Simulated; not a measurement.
Consider AlSb in the zinc blende structure (space group F-43m, No. 216; a = 6.1572 Å).

Levels (PAW, earlier PAW set): PBEsol (420 eV, no spin-orbit coupling); HSE06+SOC (420 eV, spin-orbit coupling included).

The geometry is relaxed with PBEsol.

* **PBEsol lowest conduction level above the VBM at special points**: X 1.15 eV; L 1.28 eV; Γ 1.48 eV
* **PBEsol valence-band top at Γ**: 0.00, 0.00, 0.00 eV

With HSE06+SOC at the same geometry, the lowest conduction level above the VBM at special points changes from X 1.15 eV; L 1.28 eV; Γ 1.48 eV to X 1.55 eV; L 1.74 eV; Γ 2.10 eV; the valence-band top at Γ (three highest Kramers pairs, from the VBM) goes from 0.00, 0.00, 0.00 eV to 0.00, 0.00, -0.72 eV. The threefold valence maximum splits by Δso ≈ 0.72 eV.

Single points use the geometry relaxed with PBEsol. HSE06 was sampled on its mesh, a few special points and the semilocal edge points, so its gap is an upper bound. The spin-orbit shifts are approximate. Spin-orbit coupling, missing from the scalar runs, can matter with Sb. The levels and masses belong to the bands next to the band gap. Stability against distortions was not tested.
